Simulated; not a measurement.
Consider CsSnI3 in the cubic perovskite structure (space group Pm-3m, No. 221).

```
CsSnI3
1.0
    6.27131     0.00000     0.00000
    0.00000     6.27131     0.00000
    0.00000     0.00000     6.27131
Cs Sn I
1 1 3
Direct
  0.00000   0.00000   0.00000
  0.50000   0.50000   0.50000
  0.50000   0.00000   0.50000
  0.00000   0.50000   0.50000
  0.50000   0.50000   0.00000
```

Cartesian axes are those of the cell as printed.

Level of theory: DFT with PBE, PAW potentials and a 420 eV plane-wave cutoff, no SOC.

For the base:

Band gap: 0.45 eV
Hole mass: 0.048 mₑ (at R)

Perturbation: a pure shear with ε_xy = ε_yx = 0.0033, atoms relaxed at fixed cell.

Problem. Predict the new stress, band gap, hole mass and energy relative to the base.

Solution. The stress (xx, yy, zz, yz, xz, xy; compression positive) comes out as (0.11, 0.11, 0.11, 0.00, 0.00, -0.03) GPa; the band gap is still 0.45 eV; the hole mass stays 0.048 mₑ (at R); the energy is nearly the same.

With I present, leaving out spin-orbit coupling can change the band edges. The cells carry an imposed strain or load. Effective masses come from finite differences of ±0.01 Å⁻¹. Whether these cells are dynamically stable was not tested. Many cubic perovskites are stable only at high temperature; tilts and polar distortions were not tested.
